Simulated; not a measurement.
A stack in vacuum: 2 layers of germanene, started at parallel, no shift (each atom straight above its like in the lower sheet, so the facing atoms are not atop each other; germanene a predicted or substrate-bound sheet, here free).

Values marked by level come from PBE+D3(BJ) (plane waves to 420 eV, PAW); PBE (plane waves to 420 eV, PAW); r2SCAN (plane waves to 500 eV, PAW). Geometries and values that name no level are of the first. Spin–orbit coupling is left out. Its k-point mesh 12×12×1, Fermi–Dirac width 0.05 eV. A dipole correction is on.

Problem. Predict its spacing and binding.

Solution. 
- gap between facing atomic planes: 1.88 Å
- step of the vacuum level across the stack (top less bottom): 0.00 eV
- interaction energy of the frozen layers: -92.7 meV/Å² (against single sheets held in the shape they take in the stack, with the in-plane cell fixed; against relaxed free sheets the binding is weaker)
- bonding between the layers: chemical, by the spacing and the binding; the sheets are no longer the free ones
- interaction energy without the D3 term at this geometry: -73.9 meV/Å²
- interaction energy at r2SCAN, without a dispersion term, at this geometry: -83.2 meV/Å²
- spacing and interaction energy when relaxed at plain PBE: 1.9 Å and -71.7 meV/Å²
- work functions of the lower and upper faces: 4.37 and 4.37 eV
